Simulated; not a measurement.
Consider the following.

End structure of the (0001) surface of hcp Mg in its 1x1 cell:

```xyz
4
Lattice="3.1990 0.0000 0.0000 -1.5995 2.7704 0.0000 0.0000 0.0000 27.0000" Properties=species:S:1:pos:R:3 pbc="T T T"
Mg     1.5995     0.9235     9.5129
Mg     0.0000     1.8470    12.1649
Mg     1.5995     0.9235    14.8351
Mg     0.0000     1.8470    17.4871
```

Set-up: 4 atoms, 7.8 Å thick at the start (thin: gaps and levels are the slab's own); mesh 10x10x1; 0.1 eV smearing; dipole correction on; all atoms relaxed; symmetry of the start imposed; no spin, no spin-orbit, no U.

Question: Estimate the work function of the top face that PBE returns for this input.

Answer: 3.70 eV
